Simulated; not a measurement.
# SiS2 with two functionals, pressure 0.3 GPa

Consider SiS2 (space group I-42d, No. 122; a = 5.6515 Å, c = 8.7188 Å).

(Cell as relaxed with PBE.)

Levels (PAW, earlier PAW set): PBE (420 eV, no spin-orbit coupling); r2SCAN (500 eV, no SOC).

Each level relaxes its own structure.

```json
[
 {"base": "volume per atom", "PBE": "23.21 Å³", "r2SCAN": "22.37 Å³"},
 {"base": "lattice parameter a", "PBE": "565.2 pm", "r2SCAN": "555.6 pm"},
 {"base": "band gap", "PBE": "3.27 eV", "r2SCAN": "3.54 eV"}
]
```

Modification: cell and atoms relaxed at a pressure of 0.3 GPa.

```tsv
quantity	PBE	r2SCAN
electron mass	0.40 mₑ along c, 0.68 mₑ across (at Γ)	?
shortest interatomic distance	215.2 pm	?
gap character	indirect, S₀ → Γ	?
```

**Question.** Given the PBE results, estimate those of r2SCAN.

**Answer.** 
- electron mass, r2SCAN: 0.38 mₑ along c, 0.60 mₑ across (at Γ)
- shortest interatomic distance, r2SCAN: 213.7 pm
- gap character, r2SCAN: indirect, S → Γ

PBE's shortest interatomic distance lies 1.59 pm above r2SCAN's (0.7 %); they disagree on the gap character. Neither level is exact; r2SCAN is the comparison here, not a measurement.

Load acts through the strain it causes; cell and atoms are relaxed under it. Masses are band curvatures over ±0.01 Å⁻¹ around the edge. No phonon test of stability was made.
